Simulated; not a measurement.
Consider BeSe in the zinc blende structure (space group F-43m, No. 216).

```
BeSe
1.0
    0.00000     2.56445     2.56445
    2.56445     0.00000     2.56445
    2.56445     2.56445     0.00000
Be Se
1 1
Direct
  0.00000   0.00000   0.00000
  0.25000   0.25000   0.25000
```

Cartesian axes are those of the cell as printed.

Calculations: PBEsol, scalar-relativistic without spin-orbit coupling.

Base values:

| Item | Value |
|---|---|
| Valence-band top at Γ | 0.00, 0.00, 0.00 eV |
| Electron mass | 0.84 mₑ along k, 0.26 mₑ across (at X) |

It is then changed as follows: uniaxial strain ε_zz = +1.50 %, all other strain components held at zero; the atoms relax in the strained cell.

Problem. What does the calculation give for the valence-band top at Γ and electron mass after the change?

Solution. The valence-band top at Γ (three highest levels, from the VBM) goes from 0.00, 0.00, 0.00 eV to 0.00, 0.00, -0.08 eV; the electron mass goes from 0.84 mₑ along k, 0.26 mₑ across (at X) to 0.84 mₑ along k, 0.27 mₑ across (at X).

The levels and masses belong to the bands next to the band gap. Masses are band curvatures over ±0.01 Å⁻¹ around the edge. Along k means along the line from Γ to the band edge. No phonon test of stability was made.
